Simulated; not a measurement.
An unnamed-code run: Ta with a change (Ta → Re); PBEsol in the unnamed code (plane waves to 420 eV, PAW, without spin-orbit coupling), earlier PAW set.

Input:

Unnamed-code input:
```yaml
crystal:
  lattice:
    - [-1.5426495399, 1.5426495399, 1.5426495399]
    - [1.5426495399, -1.5426495399, 1.5426495399]
    - [1.5426495399, 1.5426495399, -1.5426495399]
  atoms:
    - { symbol: Re, position: [0, 0, 0] }
basis: { ecutwfc: 420, ecutrho_ratio: 4, xc_grid: 2, fft_grid_basis: typed }
kpoints: { mp_grid: { grid: [21, 21, 21] } }
hamiltonian:
  xc: pbesol
  dispersion: none
  pseudopotentials: { paw: { folder: ./paw }, kind: paw }
scf: { occupations: { method: fermi_dirac, width: 0.05 }, convergence: { dr2_threshold: 0.0000000001 } }
output: { forces: true, stress: true }
checkpoint: { write: state.ck, write_every: 1000 }
```

Output:

```
WARN dft: RAYON_NUM_THREADS=1 ignored (pool sized by the plan → 1); use --threads N
Pseudopotentials: kind: paw
Pseudopotential: Re, paw, valence charge 15
Functional definition: PBEsol
Crystal: 1 atoms, lattice volume = 14.685 Å³
Basis set: ecut = 420 eV, 321 PW (Γ), exchange–correlation on 36×36×36 points (8 copies of the dense FFT grid, shifted against one another)
Bands: 12, of which v1, the nominal top of the filled ones, is band 8 counted from 1 (7 counted from 0)
Symmetry: 48 space group operations
Space group: Im-3m (ITA 229), of the structure as read, at distance tolerance 2.4e-5 Å
k-points: 286 of 9261
PAW frozen core: Re, regenerated for the run's functional, and the local potential with it
Initial density: superposition of atomic densities (chi_scale 0.1, normalization cell)
Initial wavefunctions: pseudopotential atomic-orbital guess
Eigensolver: davidson
Functional: x = pbesol(κ = 0.804, μ = 0.12345679012345678), c = pbesol(β = 0.046)
SCF iter   1: F=—  HF=-10738.276710 eV  |F-HF|=—  |Δ(HF+E_count)|=         —  Δρ=7.07e-2  dr2=5.68e-1  ethr=3.10e-3  ⟨swp⟩=5.1  Hψ=17564  notcnv=0
all-band conjugate gradients solve this SCF's bands
preconditioner: auto → none
SCF iter   2: F=—  HF=-10738.063602 eV  |F-HF|=—  |Δ(HF+E_count)|=   2.13e-1  Δρ=2.40e-2  dr2=2.76e-2  ethr=3.10e-3  ⟨swp⟩=2.9  Hψ=8349  notcnv=0  defer=27
SCF iter   3: F=—  HF=-10738.057163 eV  |F-HF|=—  |Δ(HF+E_count)|=   6.44e-3  Δρ=8.21e-3  dr2=2.78e-3  ethr=1.84e-4  ⟨swp⟩=1.9  Hψ=3794  notcnv=0  defer=27
SCF iter   4: F=—  HF=-10738.056506 eV  |F-HF|=—  |Δ(HF+E_count)|=   6.57e-4  Δρ=2.56e-4  dr2=1.89e-6  ethr=1.85e-5  ⟨swp⟩=1.0  Hψ=3405  notcnv=0  defer=27
SCF iter   5: F=—  HF=-10738.056511 eV  |F-HF|=—  |Δ(HF+E_count)|=   4.79e-6  Δρ=5.39e-5  dr2=1.14e-7  ethr=1.26e-8  ⟨swp⟩=2.0  Hψ=5588  notcnv=0  defer=27
SCF iter   6: F=—  HF=-10738.056511 eV  |F-HF|=—  |Δ(HF+E_count)|=   4.49e-8  Δρ=8.12e-6  dr2=2.28e-9  ethr=7.60e-10  ⟨swp⟩=2.4  Hψ=4803  notcnv=0  defer=27
SCF iter   7: F=-10738.056511 eV  HF=-10738.056511 eV  |F-HF|=1.82e-12  |Δ(HF+E_count)|=   1.11e-9  Δρ=3.55e-7  dr2=5.82e-12  ethr=1.00e-12  ⟨swp⟩=4.0  Hψ=11119  notcnv=0
SCF 1 converged in 7 iterations: F = -10738.056511 eV  dr2 = 5.82e-12
SCF converged after 7 iterations
Free energy (F): -10738.056511 eV
Harris-Foulkes:  -10738.056511 eV  (|F-HF|=1.82e-12)
Internal energy: -10738.047555 eV  (E = F + TS)
E sigma→0 (E₀):  -10738.052033 eV
Entropy (-TS):   -0.008956 eV (-8.956 meV/atom)
Fermi energy:    24.875447 eV
--- Per-component energies (eV) ---
  E_band       = -72.375919
  E_kinetic    = 523.415030
  E_local      = -771.644335  (includes V_loc(G=0)·N_el)
  E_nonlocal   = 82.648242
  E_hartree    = 268.528077
  E_xc         = -354.365496
  E_vxc        = -290.171735  (∫ρ·V_xc dr)
  E_paw        = -8576.054820  (= ΣΔE_a)
  E_vpaw       = -153.679290  (= ΣTr[D̂ρ^β])
  E_aug_tail   = 0.000058  (compensation charges beyond the density's cutoff)
  E_ewald      = -1910.807636
  E_core_change = 0.233327  (= ΣΔE_core)
  E_smearing   = -0.008956  (= −TS)
  E_closure    = 0.000000  (closes the sum)
  Σ components = -10738.056511   (vs F -10738.056511, Δ=0.00e0)
  [band-id]    e_kinetic+e_local+e_nonlocal+2·e_hartree+e_vxc+e_vpaw+e_augmentation_tail = -72.375877   (vs E_band -72.375919, Δ=4.20e-5)
--- Forces (eV/Å), atoms counted from 1 ---
  atom   1  Re     0.00000000    -0.00000000     0.00000000
  max |Σ_I F_I| component: 1.97e-30 eV/Å
--- Stress (GPa, compression-positive) ---
       -0.000659      -0.000000      -0.000000
       -0.000000      -0.000659       0.000000
       -0.000000       0.000000      -0.000659
  P = ⅓ Tr σ = -0.0007 GPa (-0.007 kbar)
  The stress holds the Pulay correction. Without it, at fixed plane waves, as pw.x and ABINIT print it: P = -0.0951 GPa
  The stress includes an estimate of the error left by incomplete SCF convergence (largest component -0.0003 GPa).
--- Band table ---
  band table: none
```

Stability against distortions was not tested. All final runs are without spin polarisation. The cell was made from Ta by this change: Ta → Re; the result is a model cell, its experimental status unchecked. This is not the structure that Re has at room temperature and ambient pressure.
